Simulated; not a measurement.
```yaml
crystal:
  lattice:
    - [17.50000, 0.00000, 0.00000]
    - [0.00000, 17.50000, 0.00000]
    - [0.00000, 0.00000, 2.72800]
  atoms:
    - { symbol: Au, position: [0.68029, 0.50000, 0.00000] }
    - { symbol: Au, position: [0.62749, 0.62749, 0.50000] }
    - { symbol: Au, position: [0.50000, 0.68029, 0.00000] }
    - { symbol: Au, position: [0.37251, 0.62749, 0.50000] }
    - { symbol: Au, position: [0.31971, 0.50000, 0.00000] }
    - { symbol: Au, position: [0.37251, 0.37251, 0.50000] }
    - { symbol: Au, position: [0.50000, 0.31971, 0.00000] }
    - { symbol: Au, position: [0.62749, 0.37251, 0.50000] }
```

These are PBE (plane waves to 420 eV, PAW) values and carry that method's errors. Mesh 1×1×22. No spin polarisation. One-dimensional cell, images about 11 Å apart. A model structure. It keeps the symmetry and period of its start, so it need not be a minimum against all distortions. Values not marked SOC lack spin–orbit coupling. Buckling under compression is shut out by symmetry and the short period.

Q: Say what this body is, and give its properties.

A: (4,4) gold nanotube. A hypothetical model, rolled from the flat sheet.
```
Quantity                                  Result
--------------------------  --------------------
mean diameter                             6.31 Å
energy over the flat sheet         +147 meV/atom
PBE gap                     none (under 0.01 eV)
work function (PBE)                      5.37 eV
axial stiffness dF/dε                     118 nN
```
